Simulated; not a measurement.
## (Mg,Zn)O alloys, rock salt start, 54-atom cells

Cells and atoms relaxed. Order is of the mixed sites (0 random, negative unlike neighbours favoured); cells of high symmetry are ordered arrangements. Sheared cells and those that changed their type are left out. Enthalpies are against end members in the rock salt type. The rock salt type need not be the stable form of ZnO, so that mixing against the stable forms can cost more.

All values below come from PBE (plane waves to 420 eV, PAW). No spin–orbit coupling; PBE gaps are too small against experiment.

| site fractions | space group | order in the first shell | volume (Å³/atom) | mixing enthalpy (meV a site of the first mixed sublattice) | PBE gap (eV) |
|---|---|---|---|---|---|
| Mg 0.333, Zn 0.667 | P1 | -0.06 | 9.98 | -8 | 1.55 |
| Mg 0.630, Zn 0.370 | Cm | -0.09 | 9.82 | -10 | 2.44 |
| Mg 0.889, Zn 0.111 | Fmm2 | 0.00 | [?] | [?] | 3.61 |

Q: Some entries are withheld; supply them.

A: 
- Mg 0.889, Zn 0.111, volume (Å³/atom): 9.68
- Mg 0.889, Zn 0.111, mixing enthalpy (meV a site of the first mixed sublattice): -4
